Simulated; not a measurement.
**AlCr2, response to strain**

Consider AlCr₂ (space group I4/mmm, No. 139; a = 2.9224 Å, c = 8.5777 Å; not spin-polarised; a cell from a computed database, its experimental status unchecked; relaxed with 0.1 eV smearing). Axes: x, y, z lie along a, b, c of the conventional cell.

Strains are applied to the cell and any free atomic positions relax; under biaxial strain the out-of-plane vector relaxes too; under stress the whole cell relaxes.

The values are results of PBEsol, spin-orbit coupling left out, not measurements.

Notes on the quantities. pressure: mean of the normal stresses, compression positive; energy relative to the base: free energy F.

```tsv
variant	volume per atom	pressure	energy relative to the base	space group
base	12.21 Å³	0.0 GPa	0 meV/atom	I4/mmm (No. 139)
biaxial strain −0.24 %, plane normal [001], relaxed out of plane	12.18 Å³	0.6 GPa	+0.2 meV/atom	I4/mmm (No. 139)
isotropic strain −5.14 %	10.42 Å³	43.8 GPa	+0.214 eV/atom	I4/mmm (No. 139)
uniaxial strain ε_xx = +0.84 %	12.31 Å³	-1.7 GPa	+1.0 meV/atom	Immm (No. 71)
uniaxial strain ε_yy = +2.29 %	12.49 Å³	-4.4 GPa	+6.9 meV/atom	Immm (No. 71)
uniaxial stress, 2 GPa compression along x	12.17 Å³	–	+0.5 meV/atom	Immm (No. 71)
tensor shear ε_xz = +3.92 %	12.19 Å³	0.9 GPa	+24 meV/atom	C2/m (No. 12)
```

Stability under load was not tested beyond the relaxation. Parallel moments seeded on the Cr atoms were not kept for the base; antiparallel ones were not tried, though real AlCr₂ is an antiferromagnet, so the values hold for the non-magnetic state only. All final runs are without spin polarisation.
